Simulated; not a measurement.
The reference is Cs2AgBiBr6 (space group Fm-3m, No. 225).

```yaml
crystal:
  lattice:
    - [0.00000, 5.73955, 5.73955]
    - [5.73955, 0.00000, 5.73955]
    - [5.73955, 5.73955, 0.00000]
  atoms:
    - { symbol: Bi, position: [0.00000, 0.00000, 0.00000] }
    - { symbol: Ag, position: [0.50000, 0.50000, 0.50000] }
    - { symbol: Cs, position: [0.25000, 0.25000, 0.25000] }
    - { symbol: Cs, position: [0.75000, 0.75000, 0.75000] }
    - { symbol: Br, position: [0.25134, 0.74866, 0.25134] }
    - { symbol: Br, position: [0.25134, 0.74866, 0.74866] }
    - { symbol: Br, position: [0.74866, 0.25134, 0.74866] }
    - { symbol: Br, position: [0.74866, 0.25134, 0.25134] }
    - { symbol: Br, position: [0.25134, 0.25134, 0.74866] }
    - { symbol: Br, position: [0.74866, 0.74866, 0.25134] }
```

Cartesian axes are those of the cell as printed.

Calculations: DFT with PBE, PAW potentials and a 420 eV plane-wave cutoff, no SOC.

For the base:

```
Item                            Result
-----------------------------  -------
Shortest interatomic distance  2.854 Å
```

The change: the cell is stretched by 1.50 % along z with no lateral relaxation; the atoms relax in the strained cell.

Problem. What happens to the shortest interatomic distance and energy relative to the base?

Solution. The shortest interatomic distance falls by 0.006 Å, from 2.854 Å to 2.848 Å; the energy goes up by 0.8 meV/atom.

Stability against distortions was not tested.
